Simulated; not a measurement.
The parent structure is Mg2Ge in the anti-fluorite structure (space group Fm-3m, No. 225; a = 6.421 Å). Axes: x, y, z lie along the cube axes.

All numbers come from PBE/PAW, no spin-orbit coupling.

A first run, uniaxial strain ε_xx = −0.52 %, gives secant values C11 ≈ 110 GPa and C12 ≈ 22 GPa from its stress. A second run applies isotropic strain −2.96 %.

Question: What does linear elasticity predict for the bulk modulus −ΔP/(ΔV/V₀) in the second run, and what does the run give?

Answer: Linear elasticity: (C11 + 2 C12)/3 = 51 GPa. The run gives 63 GPa; any difference comes from nonlinear terms at these strains and numerical noise.

Whether these cells are dynamically stable was not tested.
